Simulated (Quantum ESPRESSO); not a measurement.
Output of a Quantum ESPRESSO run (abridged):

```
     file Sc.pbe-spn-kjpaw_psl.1.0.0.UPF: wavefunction(s)  3S 3P 3D renormalized
     file Al.pbe-n-kjpaw_psl.1.0.0.UPF: wavefunction(s)  3S 3P renormalized
     G-vector sticks info
     --------------------
     sticks:   dense  smooth     PW     G-vecs:    dense   smooth      PW
     Sum        2025    1005    293                68699    24207    3887

     bravais-lattice index     =            1
     lattice parameter (alat)  =       7.6076  a.u.
     unit-cell volume          =     440.3013 (a.u.)^3
     number of atoms/cell      =            4
     number of atomic types    =            2
     number of electrons       =        20.00
     number of Kohn-Sham states=           14
     kinetic-energy cutoff     =      55.0000  Ry
     charge density cutoff     =     440.0000  Ry
     scf convergence threshold =      1.0E-10
     mixing beta               =       0.3000
     number of iterations used =            8  plain     mixing
     Exchange-correlation= SLA  PW   PBX  PBC
                           (   1   4   3   4   0   0   0)

     crystal axes: (cart. coord. in units of alat)
               a(1) = (   1.000000   0.000000   0.000000 )
               a(2) = (   0.000000   1.000000   0.000000 )
               a(3) = (   0.000000   0.000000   1.000000 )

     reciprocal axes: (cart. coord. in units 2 pi/alat)
               b(1) = (  1.000000  0.000000  0.000000 )
               b(2) = (  0.000000  1.000000  0.000000 )
               b(3) = (  0.000000  0.000000  1.000000 )

     ./Sc.pbe-spn-kjpaw_psl.1.0.0.UPF
     Pseudo is Projector augmented-wave + core cor, Zval = 11.0
     Shape of augmentation charge: PSQ
     Using radial grid of 1173 points,  6 beta functions with:
     Q(r) pseudized with 0 coefficients

     ./Al.pbe-n-kjpaw_psl.1.0.0.UPF
     Pseudo is Projector augmented-wave + core cor, Zval =  3.0
     Shape of augmentation charge: PSQ
     Using radial grid of 1135 points,  6 beta functions with:
     Q(r) pseudized with 0 coefficients

     atomic species   valence    mass     pseudopotential
     Sc               11.00    44.95590     Sc( 1.00)
     Al                3.00    26.98150     Al( 1.00)

     48 Sym. Ops., with inversion, found

   Cartesian axes

     site n.     atom                  positions (alat units)
         1        Sc     tau(   1) = (   0.0000000   0.0000000   0.0000000  )
         2        Al     tau(   2) = (   0.0000000   0.5000000   0.5000000  )
         3        Al     tau(   3) = (   0.5000000   0.0000000   0.5000000  )
         4        Al     tau(   4) = (   0.5000000   0.5000000   0.0000000  )

     number of k points=    20  Fermi-Dirac smearing, width (Ry)=  0.0100
                       cart. coord. in units 2pi/alat
        k(    1) = (   0.0000000   0.0000000   0.0000000), wk =   0.0058309
        k(    2) = (   0.0000000   0.0000000   0.1428571), wk =   0.0349854
        k(    3) = (   0.0000000   0.0000000   0.2857143), wk =   0.0349854
   [... 17 lines left out ...]

     Dense  grid:    68699 G-vectors     FFT dimensions: (  54,  54,  54)

     Smooth grid:    24207 G-vectors     FFT dimensions: (  36,  36,  36)

     Initial potential from superposition of free atoms

     starting charge      19.9908, renormalised to      20.0000

     Self-consistent Calculation

     iteration #  1     ecut=    55.00 Ry     beta= 0.30
     Davidson diagonalization with overlap
     ethr =  1.00E-02,  avg # of iterations =  2.2

     Threshold (ethr) on eigenvalues was too large:
     Diagonalizing with lowered threshold

     Davidson diagonalization with overlap
     ethr =  2.24E-04,  avg # of iterations =  7.9

     total energy              =    -275.59228516 Ry
     estimated scf accuracy    <       0.04451223 Ry

     iteration #  2     ecut=    55.00 Ry     beta= 0.30
     Davidson diagonalization with overlap
     ethr =  2.23E-04,  avg # of iterations =  3.0

     total energy              =    -275.59516816 Ry
     estimated scf accuracy    <       0.01108207 Ry

     iteration #  3     ecut=    55.00 Ry     beta= 0.30
     Davidson diagonalization with overlap
     ethr =  5.54E-05,  avg # of iterations =  6.9

     total energy              =    -275.59547487 Ry
     estimated scf accuracy    <       0.00618155 Ry

   [... 26 blocks of this kind left out ...]

     iteration # 30     ecut=    55.00 Ry     beta= 0.30
     Davidson diagonalization with overlap
     ethr =  1.59E-12,  avg # of iterations =  1.0

     total energy              =    -275.59725555 Ry
     estimated scf accuracy    <          3.1E-10 Ry

     iteration # 31     ecut=    55.00 Ry     beta= 0.30
     Davidson diagonalization with overlap
     ethr =  1.53E-12,  avg # of iterations =  5.8

     End of self-consistent calculation

          k = 0.0000 0.0000 0.0000 (  2969 PWs)   bands (ev):

   -39.1221 -17.8373 -17.8373 -17.8373  -0.5403   7.0532   7.0532   7.8888
     7.8888   7.8888  10.9923  11.0565  11.0565  11.0565

          k = 0.0000 0.0000 0.1429 (  3014 PWs)   bands (ev):

   -39.1217 -17.8452 -17.8369 -17.8369  -0.3459   5.7743   7.1994   7.9046
     7.9046   8.6874  10.9576  10.9576  11.1187  11.7373

   [... 18 blocks of this kind left out ...]

     the Fermi energy is     9.6906 ev

!    total energy              =    -275.59725555 Ry
     estimated scf accuracy    <          2.5E-11 Ry
     smearing contrib. (-TS)   =      -0.00548608 Ry
     internal energy E=F+TS    =    -275.59176947 Ry

     The total energy is F=E-TS. E is the sum of the following terms:
     one-electron contribution =     -39.36357381 Ry
     hartree contribution      =      28.10891457 Ry
     xc contribution           =     -25.52367707 Ry
     ewald contribution        =     -74.49293246 Ry
     one-center paw contrib.   =    -164.32050070 Ry

     convergence has been achieved in  31 iterations

     Forces acting on atoms (cartesian axes, Ry/au):

     atom    1 type  1   force =     0.00000000    0.00000000    0.00000000
   [... zero for the other atoms too ...]

     Total force =     0.000000     Total SCF correction =     0.000000

          total   stress  (Ry/bohr**3)                   (kbar)     P=       54.88
   0.00037307   0.00000000   0.00000000           54.88        0.00        0.00
   0.00000000   0.00037307   0.00000000            0.00       54.88        0.00
   0.00000000   0.00000000   0.00037307            0.00        0.00       54.88

   JOB DONE.
```

### Question
Reconstruct the input of this run.

### Answer
Other spellings and defaults could give the same log, and not every line can be read from it. The input that was run (DFT, PBE, plane waves, PSlibrary PAW (PBE) pseudopotentials):

```fortran
&control
  calculation = 'scf'
  prefix = 'pwscf'
  outdir = './tmp'
  pseudo_dir = './'
  tprnfor = .true.
  tstress = .true.
/
&system
  ibrav = 1
  celldm(1) = 7.60764054
  nat = 4
  ntyp = 2
  ecutwfc = 55
  ecutrho = 440
  occupations = 'smearing'
  smearing = 'fermi-dirac'
  degauss = 0.0099958
/
&electrons
  conv_thr = 1.0d-10
  mixing_beta = 0.3
/
ATOMIC_SPECIES
Sc    44.9559  Sc.pbe-spn-kjpaw_psl.1.0.0.UPF
Al    26.9815  Al.pbe-n-kjpaw_psl.1.0.0.UPF
ATOMIC_POSITIONS crystal
Sc    0.00000000    0.00000000    0.00000000
Al    0.00000000    0.50000000    0.50000000
Al    0.50000000    0.00000000    0.50000000
Al    0.50000000    0.50000000    0.00000000
K_POINTS automatic
7 7 7  0 0 0
```

The starting cell has typed, rounded lattice constants, without a prior relaxation at this level. Its lattice was rescaled by a random factor within 2.5 % of one. With a pressure of about 5 GPa the cell is away from its equilibrium volume at this level.
